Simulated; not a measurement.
A structure of HfO2-1T on HfO2-1T on HfO2-1T off equilibrium:

```
CELL_PARAMETERS angstrom
      3.24211     0.00000     0.00000
     -1.62105     2.80775     0.00000
      0.00000     0.00000    31.41500
ATOMIC_POSITIONS crystal
  O  0.66667 0.33333 0.28649
  Hf 0.00000 0.00000 0.32477
  O  0.33333 0.66667 0.36304
  O  0.00000 0.00000 0.46172
  Hf 0.33333 0.66667 0.50000
  O  0.66667 0.33333 0.53828
  O  0.33333 0.66667 0.63696
  Hf 0.66667 0.33333 0.67523
  O  0.00000 0.00000 0.71351
```

Method: PBE+D3(BJ) (plane waves to 420 eV, PAW). Scalar-relativistic, without spin–orbit coupling. Its k-point mesh 12×12×1, Fermi–Dirac width 0.01 eV. A dipole correction is on.

Q: What forces act on the atoms (eV/Å, in the order given)?

A: 
```csv
atom,Fx,Fy,Fz
O1,0.000,0.000,3.408
Hf2,0.000,0.000,0.069
O3,0.000,0.000,-3.389
O4,0.000,0.000,3.393
Hf5,0.000,0.000,0.000
O6,0.000,0.000,-3.393
O7,0.000,0.000,3.389
Hf8,0.000,0.000,-0.069
O9,0.000,0.000,-3.408
```
